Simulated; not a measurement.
Effect of pressure 3 GPa on hypothetical P6_3/mmc SnSe2

Consider SnSe₂ in the 2H-MoS2 type structure (space group P6_3/mmc, No. 194; a = 3.7697 Å, c = 11.2918 Å; a hypothetical phase, not in the database extracts checked; its layers, stacked along the Cartesian z axis, have closed up in the relaxation to Se–Se contacts of 3.09 Å between them, so it is no van der Waals layered crystal).

The change: cell and atoms relaxed at a pressure of 3 GPa.

Level of theory: Kohn–Sham DFT with the PBEsol-D3(BJ) functional, run with PAW and 420 eV plane waves, no spin-orbit coupling. Γ-centred 14×14×4 mesh, Fermi–Dirac width 0.05 eV.

```csv
quantity,base,changed,shift
volume per atom,23.16 Å³,22.21 Å³,-0.95 Å³
density,6.61 g/cm³,6.89 g/cm³,+0.28 g/cm³
lattice parameter a,3.770 Å,3.711 Å,-0.059 Å
c/a ratio,2.995,3.011,+0.016
shortest interatomic distance,2.779 Å,2.751 Å,-0.028 Å
enthalpy H = E + PV relative to the base's energy,–,+0.42 eV/atom,–
band gap,zero,zero,–
```

Final structure:

```xyz
6
Lattice="3.7107 0.0000 0.0000 -1.8553 3.2135 0.0000 0.0000 0.0000 11.1746" Properties=species:S:1:pos:R:3 pbc="T T T"
Sn     0.0000     2.1424     2.7937
Sn     1.8553     1.0712     8.3810
Se     0.0000     2.1424     6.6545
Se     1.8553     1.0712     1.0672
Se     1.8553     1.0712     4.5201
Se     0.0000     2.1424    10.1074
```

Load acts through the strain it causes; cell and atoms are relaxed under it. Stability against distortions was not tested. All final runs are without spin polarisation.
